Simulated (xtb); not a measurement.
xtb 6.7.1, GFN1-xTB: Zn(Br)(NMe2)(tmeda) (C[N](C)[Zn]1([Br])<-[N](C)(C)CC[N]->1(C)C), 35 atoms. The geometry is a generated start, not checked to be a minimum at this level.

| Item | Value |
|---|---|
| method | GFN1-xTB |
| --acc | 1 (default) |
| --etemp (K) | 300 (default) |
| detailed input (--input) | none: ANC optimiser, Lindh (1995) Hessian, microcycle=20, maxdispl=1.0, hlow=0.01 (default) |
| basis functions | 102 |
| valence electrons | 78 |

Charge 0 and multiplicity 1 are set for this test and not shown to be the ground state.

The structure is relaxed from this start with --opt LEVEL for the levels crude, sloppy, loose, lax, normal, tight, vtight, extreme, once each. Up to the end of the extreme run atoms move by at most 1.0 Å along an axis.

Q: What is the loosest level that ends within 1 meV of the extreme run, and how many cycles does it take?

A: normal: 52 cycles against 68, ending 0.52 meV above.

| level | cycles | energy above the extreme run (meV) | gradient norm (eV/Å) |
|---|---|---|---|
| crude | 5 | 40 | 0.40 |
| sloppy | 8 | 25 | 0.22 |
| loose | 9 | 24 | 0.12 |
| lax | 15 | 19 | 0.085 |
| normal | 52 | 0.52 | 0.022 |
| tight | 61 | 0.076 | 0.0086 |
| vtight | 68 | under 0.01 | 0.0018 |
| extreme | 68 | — | 0.0018 |
